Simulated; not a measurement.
A geometry from early in the relaxation of a constructed model of the (110) surface of bcc V, a layer of Si in place of the second plane (bottom of the slab: a bare face, its two planes held).

```
CELL_PARAMETERS angstrom
      2.59563     0.00000     0.00000
     -0.86521     2.44719     0.00000
      0.00000     0.00000    26.50000
ATOMIC_POSITIONS crystal
  V  0.50000 0.50000 0.30957
  V  0.00000 0.00000 0.38955
  V  0.50000 0.50000 0.46893
  V  0.00000 0.00000 0.54849
  Si 0.50000 0.50000 0.62132
  V  0.00000 0.00000 0.69324
```

Set-up: 6 atoms, 10.1 Å thick at the start (thin: gaps and levels are the slab's own); mesh 15x15x1; 0.1 eV smearing; dipole correction on; one frame; symmetry of the start imposed; no spin, no spin-orbit, no U.

Question: Which of the free atoms feel forces over three tenths of the largest in PBE, and what are they? Held atoms (counted from 1): 1, 2.

Answer: 

| atom | Fx (eV/Å) | Fy | Fz |
|---|---|---|---|
| V4 | 0.00 | 0.00 | -0.35 |
| Si5 | 0.00 | 0.00 | 0.17 |
| V6 | 0.00 | 0.00 | 0.17 |
